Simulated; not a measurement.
# A computed series for Be5Pt: element substitutions

Take Be₅Pt (space group F-43m, No. 216; a = 5.9394 Å; a cell from a computed database, its experimental status unchecked) as the base.

Each row replaces one element on all its sites; cell and atoms are relaxed.

The values are results of PBEsol, no spin-orbit coupling, earlier PAW set, not measurements.

```json
[
 {"variant": "base", "shortest interatomic distance": "2.093 Å", "density": "7.61 g/cm³"},
 {"variant": "Pt → P", "shortest interatomic distance": "[?]", "density": "[?]"},
 {"variant": "Be → Sn", "shortest interatomic distance": "2.992 Å", "density": "8.58 g/cm³"},
 {"variant": "Pt → Hg", "shortest interatomic distance": "2.170 Å", "density": "6.75 g/cm³"}
]
```

Problem. Complete the table.

Solution. 
- Pt → P, shortest interatomic distance: 2.117 Å
- Pt → P, density: 2.29 g/cm³

Whether these cells are dynamically stable was not tested. As relaxed here, Be5P, Sn5Pt and Be5Hg are hypothetical phases, not in the database extracts checked. All final runs are without spin polarisation. An odd electron count without spin: Be5P. Sn5Pt has a high density of states at the Fermi level and may be magnetic at this level.
